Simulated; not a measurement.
Consider CdF₂ in the fluorite structure (space group Fm-3m, No. 225).

```
CdF2
1.0
    0.00000     2.69198     2.69198
    2.69198     0.00000     2.69198
    2.69198     2.69198     0.00000
Cd F
1 2
Cartesian
  0.00000   0.00000   0.00000
  1.34599   1.34599   1.34599
  4.03797   4.03797   4.03797
```

Cartesian axes are those of the cell as printed.

All numbers come from DFT with PBEsol, PAW potentials and a 420 eV plane-wave cutoff, no SOC.

Base values:

| Property | Value |
|---|---|
| Smallest direct gap | 3.43 eV |
| Pressure | 0.0 kbar |

It is then changed as follows: tensor shear ε_xy = +0.57 % (engineering shear γ = 0.0114), atoms relaxed at fixed cell.

**Question.** Predict the new smallest direct gap.

**Answer.** The smallest direct gap decreases by 0.02 eV to 3.41 eV.

**Question.** What does the calculation give for the pressure after the change?

**Answer.** The pressure (mean of the normal stresses, compression positive) hardly moves (0.0 kbar against 0.1 kbar).

The cells carry an imposed strain or load. No phonon test of stability was made.
